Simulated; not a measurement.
Consider Ag3SI in the anti-perovskite structure (space group Pm-3m, No. 221; a = 4.869 Å). Axes: x, y, z lie along the cube axes.

Perturbation: tensile biaxial strain of 2.10 % in the plane normal to [001], as in epitaxy on a mismatched substrate; the out-of-plane cell vector and the atoms relax.

Levels (PAW): PBEsol (420 eV, without spin-orbit coupling); PBEsol+SOC (420 eV, spin-orbit coupling included).

The geometry is relaxed with PBEsol.

| Property | Value |
|---|---|
| PBEsol lowest conduction level above the VBM at special points | Γ 0.63 eV; R 0.82 eV; M 1.05 eV; Z 2.42 eV |
| PBEsol gap character | indirect, M → Γ |
| PBEsol pressure | -12.4 kbar |

Problem. How does going to PBEsol+SOC change the lowest conduction level above the VBM at special points, gap character and pressure?

Solution. The lowest conduction level above the VBM at special points becomes Γ 0.44 eV; R 0.63 eV; M 0.86 eV; Z 2.23 eV (PBEsol: Γ 0.63 eV; R 0.82 eV; M 1.05 eV; Z 2.42 eV); the gap character remains indirect, M → Γ; the pressure hardly moves (-12.4 kbar against -12.5 kbar).

Single points use the geometry relaxed with PBEsol. Differences between runs with and without spin-orbit coupling are approximate. With I present, leaving out spin-orbit coupling can change the band edges. Stability against distortions was not tested. Labels are those of the standard path for the cell's own space group.
